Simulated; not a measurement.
Fermi-surface figures of metals: V (Im-3m) under several functionals (unnamed code without spin-orbit coupling). The PBE cell:

```cif
data_V
_chemical_formula_sum 'V1'
_space_group_name_H-M_alt 'P 1'
_space_group_IT_number 1
_cell_length_a 2.59555
_cell_length_b 2.59555
_cell_length_c 2.59555
_cell_angle_alpha 109.471
_cell_angle_beta 109.471
_cell_angle_gamma 109.471
loop_
_space_group_symop_operation_xyz
  'x, y, z'
loop_
_atom_site_label
_atom_site_type_symbol
_atom_site_fract_x
_atom_site_fract_y
_atom_site_fract_z
_atom_site_occupancy
V1 V 0.00000 0.00000 0.00000 1
```

| Functional | cell relaxed with | volume (Å³/atom) | density of states at the Fermi level per atom | Drude plasma energy | root-mean-square Fermi velocity | resistivity times mean free path |
|---|---|---|---|---|---|---|
| PBE | PBE | 13.46 | 1.80 states/eV | 8.1 eV | 4.3 ×10⁵ m/s | 3.5 ×10⁻¹⁶ Ω·m² |
| r2SCAN | PBEsol | 12.95 | 1.62 states/eV | 8.4 eV | 4.7 ×10⁵ m/s | 3.4 ×10⁻¹⁶ Ω·m² |

For the density of states at the Fermi level per atom, PBE gives 1.80 states/eV and r2SCAN 1.62 states/eV: PBE lies 11 % above. The cells differ too (13.46 and 12.95 Å³/atom), so this isn't the functional's effect alone: a larger cell narrows the d bands and raises the density of states.

Metals at this level; values at 300 K, both spins, means over directions. As a rough test of the mesh, the Fermi surface's area (both spins) is 87.7 Å⁻² on the full mesh and 88.8 Å⁻² from every second k point under PBE, and 89.1 and 90.0 Å⁻² under r2SCAN. The two functionals' products of resistivity and mean free path differ by hardly more than that. The product of resistivity and mean free path takes one path for all states. Spin-orbit coupling is left out.

Treated as nonmagnetic (a ferromagnetic start lost its moment, other orders weren't tried): V (Im-3m).
